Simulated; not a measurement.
Consider the formation energy of the neutral V_C in LaC (rock salt, Fm-3m). Reaction: 8 LaC (rock salt) → cell A + C (graphite).

Cell A: a supercell of 16 sites of LaC (rock salt, Fm-3m) with one empty C site amid 6 La; the host is a structure built by hand that this text hasn't matched to a measured one; spin state with PBE: run without spin, k-point mesh 5×5×5.
```xyz
15
Lattice="7.6023 0.0000 0.0000 3.8012 6.5838 0.0000 3.8012 2.1946 6.2073" Properties=species:S:1:pos:R:3 pbc="T T T"
La     0.0000     0.0000     0.0000
La     1.8429     1.0640     3.1508
C      5.7017     3.2919     4.6555
La     1.8429     3.3252    -0.0471
C      5.7017     5.4865     1.5518
La    11.4035     4.4559     3.1508
C      7.6023     6.5838     4.6555
La     3.8012    -0.0667    -0.0471
C      7.6023     2.1946     1.5518
La     9.5606     7.6478     3.1508
C      9.5029     3.2919     4.6555
La     5.7595     3.3252    -0.0471
C      9.5029     5.4865     1.5518
La     7.6023     4.3892     3.1036
C     11.4035     6.5838     4.6555
```

Reference: C (graphite, P6₃/mmc), 4 atoms in the cell, k-point mesh 18×18×6 on the run's own vectors. Conventional cell: a = 2.465 Å, b = 2.465 Å, c = 6.742 Å, α = 90.00°, β = 90.00°, γ = 120.00°.

Reference: LaC (rock salt, Fm-3m), 16 atoms in the cell, a perfect crystal on lattice vectors that match the other cells'; this is a structure built by hand that this text hasn't matched to a measured one, k-point mesh 5×5×5 on the run's own vectors.

Computed with an electronic-structure code (plane waves, PAW), the program's default PAW set, cutoff 420 eV, 500 eV for r2SCAN. The structures are at rest with PBE+D3(BJ), within the held lattices; other levels are single points on them. Neutral cells; Fermi-Dirac smearing of at most 0.05 eV in the solids, energies taken to zero width. The lattices are those relaxed with PBE+D3(BJ), so at other levels the solids can be strained, which adds to the spread. A dispersion term (D3(BJ), or D4 for r2SCAN) was computed beside these levels and is taken off wherever the name lacks it. Static lattices, no vibrational contributions. The structures are the rest points that the relaxations reached, not proven lowest. Spin-orbit coupling is left out. Values are for these cell sizes. The cell is small for its defects, so this is an ordered compound on the host's lattice rather than an isolated defect. The value holds for the reservoirs listed; other chemical potentials shift it. Cell A has symmetry Fm-3m and got no random move, so less symmetric positions, which may lie lower, weren't tried.

Question: Predict the value from r2SCAN.

Answer: -2.77 eV, for 8 LaC (rock salt) → cell A + C (graphite).

Question: How does the value move with the functional?

Answer: 
| Method | value (eV) | less r2SCAN |
|---|---|---|
| PBE | -2.81 | -0.04 |
| r2SCAN+D4 | -2.70 | 0.07 |

The levels span 0.11 eV, from PBE (-2.81) to r2SCAN+D4 (-2.70).

The program is an electronic-structure code.
